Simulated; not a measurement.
Start of a relaxation of polar orthorhombic HfO2 with La and Ta, 48 sites, prepared with a machine-learned potential:

```xyz
48
Lattice="10.5877 0.0000 0.0000 0.0000 10.1382 0.0000 0.0000 0.0000 5.1012" Properties=species:S:1:pos:R:3 pbc="T T T"
La     2.7200     3.8249     1.3226
Hf     2.8151     8.7834     1.3234
Hf     8.1273     3.7542     1.3255
Hf     8.1025     8.8107     1.3330
Ta     5.1398     3.7012     3.8914
Hf     5.1065     8.8004     3.8770
Hf    10.3950     3.6765     3.8586
Hf    10.3871     8.7840     3.8769
Hf     2.4464     1.3023     3.9278
Hf     2.4576     6.4898     3.8627
Hf     7.7484     1.3541     3.8647
Hf     7.7955     6.4168     3.8864
Hf     0.1331     1.3130     1.3711
Hf     0.1507     6.4619     1.3068
Hf     5.4627     1.3441     1.3107
Hf     5.5098     6.4711     1.2920
O      4.8252     4.7485     0.5154
O      4.5919     9.7660     0.6024
O      9.9093     4.7208     0.5807
O      9.8260     9.8081     0.5716
O      3.4349     4.7121     3.4911
O      3.3543     9.7815     3.1402
O      8.6685     4.7419     3.1314
O      8.6352     9.8141     3.1138
O      0.7158     0.2536     3.1268
O      0.7862     5.3203     3.0309
O      6.0175     0.3090     3.1224
O      6.0101     5.2985     3.1325
O      1.9520     0.3475     0.6266
O      1.8471     5.6811     0.4972
O      7.2091     0.3548     0.5782
O      7.3075     5.4652     0.6035
O      1.3222     2.5821     2.6992
O      1.4072     7.7790     2.5635
O      6.7192     2.7285     2.5883
O      6.7276     7.7331     2.5882
O      1.0708     2.5854     0.0270
O      1.2091     7.9231     0.0155
O      6.4860     2.7555     0.0107
O      6.5233     7.8023     0.0240
O      3.9791     2.2427    -0.0181
O      3.8822     7.4329     0.0313
O      9.0734     2.3780     0.0349
O      9.1550     7.4242     0.0558
O      4.1951     2.3743     2.6596
O      4.0934     7.3942     2.5811
O      9.3210     2.3395     2.5871
O      9.3532     7.4297     2.6130
```

Level of theory: PBE (plane waves to 420 eV, PAW). Scalar-relativistic, without spin–orbit coupling; the runs are not spin-polarised. Its k-point mesh 2×2×4, Fermi–Dirac width 0.01 eV.

Held fixed: nothing of the cell; free forces relaxed under 0.03 eV/Å.

Q: What does it relax into, and how much energy is released?

A: The energy falls by 0.196 eV, and the end has space group P1.

```xyz
48
Lattice="10.6703 0.0131 0.0133 0.0126 10.1889 -0.0491 0.0064 -0.0247 5.1373" Properties=species:S:1:pos:R:3 pbc="T T T"
La     2.7399     3.8289     1.3637
Hf     2.8601     8.8195     1.2923
Hf     8.1929     3.7772     1.3212
Hf     8.1599     8.8675     1.3044
Ta     5.1868     3.7437     3.9136
Hf     5.1719     8.8337     3.8617
Hf    10.4971     3.6939     3.8910
Hf    10.4763     8.8274     3.8656
Hf     2.4671     1.2802     3.9861
Hf     2.4702     6.5104     3.8612
Hf     7.8083     1.3647     3.8823
Hf     7.8763     6.4394     3.8827
Hf     0.1404     1.2990     1.3860
Hf     0.1591     6.4850     1.2674
Hf     5.4967     1.3734     1.3121
Hf     5.5619     6.4848     1.2736
O      4.8450     4.7643     0.5218
O      4.6291     9.8265     0.5648
O      9.9730     4.7647     0.5569
O      9.9088     9.8612     0.5443
O      3.5247     4.7600     3.4772
O      3.4010     9.8218     3.1264
O      8.7731     4.7710     3.1313
O      8.7185     9.8669     3.0934
O      0.7234     0.2293     3.1549
O      0.8257     5.3181     2.9890
O      6.0645     0.3013     3.1381
O      6.0962     5.3101     3.1513
O      1.9609     0.3377     0.6469
O      1.8384     5.6556     0.4278
O      7.2563     0.3683     0.5773
O      7.3694     5.4959     0.5879
O      1.3637     2.5695     2.7418
O      1.4376     7.7993     2.5276
O      6.7982     2.7426     2.5956
O      6.8050     7.7672     2.5845
O      1.0707     2.5964     0.0457
O      1.2242     7.9554    -0.0363
O      6.5245     2.7899    -0.0044
O      6.5674     7.8504     0.0009
O      3.9914     2.2605     0.0009
O      3.9107     7.4591     0.0027
O      9.1382     2.4023     0.0307
O      9.2198     7.4752     0.0281
O      4.2663     2.4055     2.7018
O      4.1471     7.4267     2.5658
O      9.4218     2.3565     2.6063
O      9.4450     7.4614     2.6046
```
